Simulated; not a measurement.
This concerns the surface energy of the MoS2(0001) slab, the mean of its two faces. Reaction: 2 MoS2 (P6₃/mmc) → cell A.

Cell A: a slab of MoS2 (P6₃/mmc) cut along (0001), 6 atoms, hexagonal cell of 3.15 Å (8.6 Å²), symmetry P-3m1, 9.2 Å thick under 16 Å of vacuum, in-plane vectors held at the crystal's; planes from bottom to top: (S | Mo | S) × 2, in two layers with no bond between them; all atoms within 0.5 Å of the crystal's sites, so no reconstruction; spin state with PBE: run without spin, k-point mesh 11×11×1.
```yaml
crystal:
  lattice:
    - [3.14937, 0.00000, 0.00000]
    - [-1.57469, 2.72744, 0.00000]
    - [0.00000, 0.00000, 25.10381]
  atoms:
    - { symbol: Mo, position: [0.33333, 0.66667, 0.62080] }
    - { symbol: Mo, position: [0.66667, 0.33333, 0.37920] }
    - { symbol: S, position: [0.66667, 0.33333, 0.68328] }
    - { symbol: S, position: [0.66667, 0.33333, 0.55838] }
    - { symbol: S, position: [0.33333, 0.66667, 0.44162] }
    - { symbol: S, position: [0.33333, 0.66667, 0.31672] }
```

Reference: MoS2 (P6₃/mmc), 6 atoms in the cell, a perfect crystal on lattice vectors that match the other cells'; spin state with PBE: run without spin, k-point mesh 11×11×3 on the run's own vectors.

Computed with an electronic-structure code (plane waves, PAW), its PAW set soft_1, cutoff 420 eV, 500 eV for r2SCAN. The structures are at rest with PBE+D3(BJ), within the held lattices; other levels are single points on them. HSE06 runs on coarser k-point meshes, mended by the PBE difference between the two meshes. Neutral cells; Fermi-Dirac smearing of at most 0.05 eV in the solids, energies taken to zero width. The lattices are those relaxed with PBE+D3(BJ), so at other levels the solids can be strained, which adds to the spread. A dispersion term (D3(BJ), or D4 for r2SCAN) was computed beside these levels and is taken off wherever the name lacks it. Static lattices, no vibrational contributions. Cells are local rest points, mostly with their start's symmetry. No Hubbard U is applied. Values are for these cell sizes.

### Question
What value does PBE+D3(BJ) give?

### Answer
0.28 J/m², for 2 MoS2 (P6₃/mmc) → cell A.

### Question
List the value at the remaining levels and say how far they part.

### Answer
```csv
Level,value (J/m²),less PBE+D3(BJ)
PBE,-0.07,-0.35
r2SCAN+D4,0.16,-0.12
HSE06,-0.06,-0.34
```

The levels span 0.35 J/m², from PBE (-0.07) to PBE+D3(BJ) (0.28). They disagree on the sign.

The program is a code for electronic structure.
